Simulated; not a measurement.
## LaMnO₃ (space group C2/c, No. 15; ferromagnetic; a cell from a computed database, its experimental status unchecked)

```yaml
crystal:
  lattice:
    - [4.68395, -2.74656, 0.00000]
    - [4.68395, 2.74656, 0.00000]
    - [-3.05203, 0.00000, 4.48173]
  atoms:
    - { symbol: La, position: [0.75200, 0.24800, 0.25000] }
    - { symbol: La, position: [0.24800, 0.75200, 0.75000] }
    - { symbol: Mn, position: [0.00000, 0.50000, 0.00000] }
    - { symbol: Mn, position: [0.50000, 0.00000, 0.50000] }
    - { symbol: O, position: [0.23950, 0.31032, 0.31036] }
    - { symbol: O, position: [0.76050, 0.68968, 0.68964] }
    - { symbol: O, position: [0.68968, 0.76050, 0.18964] }
    - { symbol: O, position: [0.31032, 0.23950, 0.81036] }
    - { symbol: O, position: [0.80202, 0.19798, 0.75000] }
    - { symbol: O, position: [0.19798, 0.80202, 0.25000] }
```

Computed with PBEsol/PAW, spin-orbit coupling left out. Settings: 8×8×8 k-points, 0.05 eV Fermi–Dirac smearing.

- Volume per atom: 11.53 Å³
- Density: 6.97 g/cm³
- Band gap: zero
- Magnetic state: ferromagnetic
- Total energy: -2343.667 eV/atom (σ→0; compares only within this code and set-up)

No phonon test of stability was made. No Hubbard U is applied and the magnetic state is the run's own (LaMnO3 ferromagnetic); other magnetic orders, such as the antiferromagnetic one that fits in this cell with its two Mn atoms opposed, were not tried and can change the gap. The usual low-temperature phase of LaMnO₃ is an orthorhombic antiferromagnetic insulator, so the zero gap here doesn't describe it.
